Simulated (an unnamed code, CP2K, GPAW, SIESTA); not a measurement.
Sb2Te3 (R-3m, 5 atoms in the cell) computed with different codes at matched settings

Band-structure calculation.

```
CELL_PARAMETERS angstrom
      2.11516     1.22119    10.41134
     -2.11516     1.22119    10.41134
      0.00000    -2.44238    10.41134
ATOMIC_POSITIONS crystal
  Sb 0.60420 0.60420 0.60420
  Sb 0.39580 0.39580 0.39580
  Te 0.78254 0.78254 0.78254
  Te 0.21746 0.21746 0.21746
  Te 0.00000 0.00000 0.00000
```

Shared settings, as the unnamed code writes them: kpoints.mp_grid.grid = 4 4 4; scf.occupations.method = gaussian; scf.occupations.width = 0.05 eV. Potentials and cutoffs stand in the table.

```csv
code,model,gap along the path (eV),smallest direct gap (eV),cutoff
unnamed code,"PBE, default PAW files",0.28,0.28,420 eV
SIESTA,"GGA PBE, numerical atomic orbitals TZP, PseudoDojo PBE standard norm-conserving potentials (rewritten from UPF to PSML)",0.31,0.31,grid 350 Ry
CP2K,"PBE, GPW, DZVP-MOLOPT-SR-GTH basis, GTH-PBE potentials (GTH_POTENTIALS)",0.27,0.27,grid 400 Ry
GPAW,"PBE, GPAW PAW datasets PBE (gpaw-data 1.0.1)",0.28,0.28,600 eV
```

On the unnamed code's run: spin-orbit coupling is off.

The spread over the programs that give each value: gap along the path within 0.04 eV; smallest direct gap within 0.04 eV.

SIESTA and CP2K use small atom-centred bases, whose incompleteness enters pressures, forces and empty levels differently from a plane-wave cutoff.

The starting cell comes from a database of computed structures (which also holds hypothetical and non-ambient phases and stackings), without a prior relaxation at this level. Its lattice was rescaled by a random factor within 2.5 % of one.

Left out of this page: Quantum ESPRESSO, Elk and FLEUR (not drawn, or without a comparable value).

Keys are those of the unnamed code.
